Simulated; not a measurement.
## SiC, element substitutions

Base system: SiC in the wurtzite structure (space group P6_3mc, No. 186; a = 3.076 Å, c = 5.048 Å).

Each row replaces one element on all its sites; cell and atoms are relaxed.

Levels (PAW): PBEsol (420 eV, spin-orbit coupling left out); r2SCAN (500 eV, no spin-orbit coupling).

Pressures by level, all at the geometries relaxed with PBEsol:

```csv
case,PBEsol,r2SCAN
base,0.0 GPa,-0.1 GPa
C → Te,0.0 GPa,[?]
Si → Pb,0.0 GPa,[?]
Si → Mn,0.0 GPa,[?]
```

Complete the table.


- C → Te, r2SCAN: 1.4 GPa
- Si → Pb, r2SCAN: 1.6 GPa
- Si → Mn, r2SCAN: 11.9 GPa

MnC was started ferromagnetic (parallel Mn moments) at both levels; other magnetic orders were not ruled out. Single points use the geometry relaxed with PBEsol. Their cutoffs differ, which shifts pressures a little. No phonon test of stability was made. As relaxed here, SiTe, PbC and MnC are hypothetical phases, not in the database extracts checked. Spin-polarised in the final run: PBEsol MnC and r2SCAN MnC; the other runs are not. SiTe (to P6_3/mmc) and MnC (to P6_3/mmc) changed shape or symmetry markedly on relaxing and may have left the parent's structure type.
